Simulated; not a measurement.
AlP (R3m), the program with PBE with spin-orbit coupling, rigid bands: Condition of this run: biaxial stress in (111) of -2.8 GPa (compression positive) (the target of the relaxation). band gap 1.49 eV, N_c = 1.84e19 cm⁻³ and N_v = 1.73e19 cm⁻³ at 300 K, conductivity masses of 0.348 mₑ (electrons) and 0.498 mₑ (holes), both averaged over directions. Take k_BT = 0.02585 eV.

Problem. What thermal injection velocity √(2k_BT/πm) follows from these averaged masses?

Solution. 9.12e6 cm/s for electrons and 7.62e6 cm/s for holes, a ratio of √(m_h/m_e) = 1.20, for dilute carriers. A real ballistic channel depends on its direction: under this strain holes are much lighter along [111] than in the (111) plane, so their injection is faster along [111] and slower in the plane than the average suggests.

Problem. Find the intrinsic carrier density and the intrinsic Fermi level.

Solution. n_i = √(N_c N_v) exp(−E_g/2k_BT) = 1.78e19 × exp(−28.82) = 5.4e6 cm⁻³. The level lies (k_BT/2) ln(N_v/N_c) = -1 meV from mid-gap (positive towards the conduction band). Each 0.1 eV added to the gap lowers n_i by a factor of 6.9.

Problem. What built-in voltage has an abrupt junction with N_A = 1e17 and N_D = 1e18 cm⁻³, all dopants ionised?

Solution. V_bi = E_g/e − (k_BT/e) ln(N_c N_v/(N_A N_D)) = 1.49 − 0.02585 × 8.07 = 1.28 V. It follows the computed gap one for one.

Rigid, parabolic bands with the computed gap, which PBE puts too low, so that n_i comes out far too high and V_bi too low; masses take one relaxation time for all states. Geometry: cell and atoms relaxed with PBEsol.
